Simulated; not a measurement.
Start from ZrSiO₄ (space group I4_1/amd, No. 141; a = 6.616 Å, c = 5.977 Å). Axes: x, y, z lie along a, b, c of the conventional cell.

Computed with Kohn–Sham DFT with the PBEsol functional, run with PAW and 420 eV plane waves, spin-orbit coupling left out.

Base values:

The volume per atom comes out as 10.90 Å³ and the pressure is 0.00 GPa.

The change: compressive biaxial strain of 3.21 % in the plane normal to [001], as in epitaxy on a mismatched substrate; the out-of-plane cell vector and the atoms relax.

Q: Estimate the effect on the volume per atom.

A: The volume per atom drops by 0.44 Å³ to 10.46 Å³.

Q: What happens to the pressure?

A: The pressure (mean of the normal stresses, compression positive) goes from zero to 9.25 GPa.

Whether these cells are dynamically stable was not tested.
